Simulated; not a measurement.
Terminations of the (111)B surface of zinc-blende InAs (As plane on top), measured from the surface '2x2 with 3 H on 4 top atoms'. Atoms come from or go to: Al: fcc Al, H: ½ H2(g), In: tetragonal indium, Mg: hcp Mg, O: ½ O2(g), S: ⅛ S8(g). ΔE is the energy of forming the row's surface from that one (negative: more stable at these reservoirs); the vacuum level's shift is aligned on the shared bottom. No zero-point or thermal terms. These are constructed structures in small cells; real faces may alloy, dewet or reconstruct in larger ones, and not all known structures of the face are among them. Slabs of about 15 Å with all that they carry, Fermi-Dirac smearing of 0.025 eV. Bottom of the slabs: H caps. Relaxed from the named starts with such symmetry as they have, on meshes of like density; energies extrapolated to zero smearing; no spin-orbit coupling, no U. Spin-polarised runs, if any, are marked in brackets, and their order is one that fits the cell; the others ran without spin. Where a second, spin-polarised start was run, the lower counts. A dash marks a value that is undefined for that row (no clear gap, or no work function of a gapped slab) or was not read reliably on its mesh.

Computed with PBE (plane waves to 420 eV, PAW).

| surface | atoms added per 1x1 | ΔE per 1x1 (eV) | slab gap (eV) | shift of the vacuum level (eV) | work function (eV) |
|---|---|---|---|---|---|
| 2x2 In adatom at T1 | -0.75 H, +0.25 In | 0.59 | – | -0.04 | 4.67 |
| relaxed from the ideal As-terminated 1x1 (like top atoms buckled by 0.7 Å) [spin, 3.0 μB a cell] | -0.75 H | 0.64 | – | 0.43 | 5.04 |
| 2x2 with 2 H on 4 top atoms [spin start, no net moment] | -0.25 H | [?] | – | 0.57 | 5.34 |
| In trimer, 2x2 (3 In–In bonds formed; 3 In–In bonds broke) | -0.75 H, +0.75 In | 0.23 | 0.60 | -0.54 | – |
| 2x2 O adatom at H3 (2 As–O bonds formed; 2 As–In bonds broke) [spin, 1.0 μB a cell] | -0.75 H, +0.25 O | 0.39 | – | 0.92 | – |
| H on every top atom [spin start, no net moment] | +0.25 H | 0.16 | – | -1.15 | 2.72 |
| 2x2 with 3 OH on 4 top atoms | +0.75 O | -1.39 | – | 0.49 | – |
| 2x2 with 1 H on 4 top atoms [spin, 1.5 μB a cell] | -0.5 H | 0.46 | – | 0.61 | 5.32 |
| 2x2 Mg adatom at T4 (3 As–Mg bonds formed) [spin start, no net moment] | -0.75 H, +0.25 Mg | 0.29 | – | -0.22 | 4.52 |
| SH on every top atom [spin start, no net moment] | +0.25 H, +1 S | [?] | – | -0.06 | 3.82 |
| 2x2 Al adatom at T4 (3 Al–As bonds formed) | +0.25 Al, -0.75 H | 0.36 | – | 0.11 | – |
| OH on every top atom [spin start, no net moment] | +0.25 H, +1 O | [?] | – | -0.40 | 3.47 |

Problem. Complete the blanks.

Solution. 
- 2x2 with 2 H on 4 top atoms [spin start, no net moment], ΔE per 1x1 (eV): 0.21
- SH on every top atom [spin start, no net moment], ΔE per 1x1 (eV): -0.14
- OH on every top atom [spin start, no net moment], ΔE per 1x1 (eV): -1.74
